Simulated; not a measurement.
Defect calculation: V_Al+Zr_Al in fcc Al

Calculation: PBE, PAW (plane waves to 420 eV). Set-up: 108-site cell; 4×4×4 shifted k-points; start: the Al site; Al 2.86 Å away; finite-size errors of tenths of an eV; the relaxation kept the symmetry of the starting site; relaxed from one start, so a lower configuration may exist.

Neighbours after relaxation, in Å: of the emptied site: Al 2.70, Al 2.70, Zr 2.74, Al 2.79, Al 2.83, Al 2.83, Al 2.83, Al 2.83 (the shell may go on); of the Zr atom: Al 2.87, Al 2.87, Al 2.87, Al 2.87, Al 2.88, Al 2.88, Al 2.92, Al 2.92 (the shell may go on).

Formation energies E_f are those of the neutral cell. Chemical conditions: impurity bounded by its compound with the host (Δμ(Al) = 0.00 eV, Δμ(Zr) = -1.95 eV, bounded by ZrAl3 (I4/mmm); only phases computed here count, gases as isolated molecules at 0 K). Reference phases: Al: fcc Al, Zr: hcp Zr.

The name describes the start; the neighbours show where the atoms ended.

| charge | moment (μB) | point group | largest move off a lattice site (Å) | E_f, impurity bounded by its compound with the host (eV) |
|---|---|---|---|---|
| 0 | not spin-polarised | C2v | 0.17 | 1.54 |

Point groups are those of the whole cell at tolerances of 0.03 and 0.1 Å ("near" where only the looser one holds); none is given for unsettled states.

All states together cost around 60 core-minutes (rough).
